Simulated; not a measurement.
# BeS, response to strain

Consider BeS in the zinc blende structure (space group F-43m, No. 216; a = 4.8381 Å). Axes: x, y, z lie along the cube axes.

Strains are applied to the cell and any free atomic positions relax; under biaxial strain the out-of-plane vector relaxes too.

Calculations: PBEsol (PAW; 420 eV plane waves; without spin-orbit coupling).

Candidates:
(a) biaxial strain +2.00 %, plane normal [001], relaxed out of plane
(b) biaxial strain −1.00 %, plane normal [001], relaxed out of plane
(c) biaxial strain +3.00 %, plane normal [001], relaxed out of plane
(d) biaxial strain −2.50 %, plane normal [001], relaxed out of plane
(e) biaxial strain +0.50 %, plane normal [001], relaxed out of plane

Notes on the quantities. energy relative to the base: free energy F.

Task: Order them by energy relative to the base, highest first.

Result: (c) biaxial strain +3.00 %, plane normal [001], relaxed out of plane (+13 meV/atom), (d) biaxial strain −2.50 %, plane normal [001], relaxed out of plane (+10 meV/atom), (a) biaxial strain +2.00 %, plane normal [001], relaxed out of plane (+5.8 meV/atom), (b) biaxial strain −1.00 %, plane normal [001], relaxed out of plane (+1.6 meV/atom), (e) biaxial strain +0.50 %, plane normal [001], relaxed out of plane (+0.4 meV/atom)

No phonon test of stability was made.
